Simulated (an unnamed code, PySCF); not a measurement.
**Antifluorite Li2Se: cohesive energy by level of theory**

No measured value is used here.

| level (code) | value (eV/atom) | cell (Å³/atom) |
|---|---|---|
| LDA (unnamed code) | 3.69 | 16.68 |
| PBE (PySCF) | (withheld) | 18.10 |
| HSE06 (unnamed code) | 3.22 | 17.72 |

Q: Fill in the missing entries.

A: 
- PBE (PySCF), value (eV/atom): 3.18 ± 0.04

Free atoms are spin-polarised, in the lowest state found; at levels without +SOC their spin–orbit coupling is left out.  A ± on a computed value is a rough bar: the spread of its extrapolation, a floor set from checks against published values, or a statistical error. Each level is taken at its own relaxed cell. Cutoffs and k meshes differ between the levels. The unnamed code's density-functional and Hartree–Fock values are scalar-relativistic unless marked +SOC, with PAW data made under PBE.

The unnamed code is a program for electronic structure.
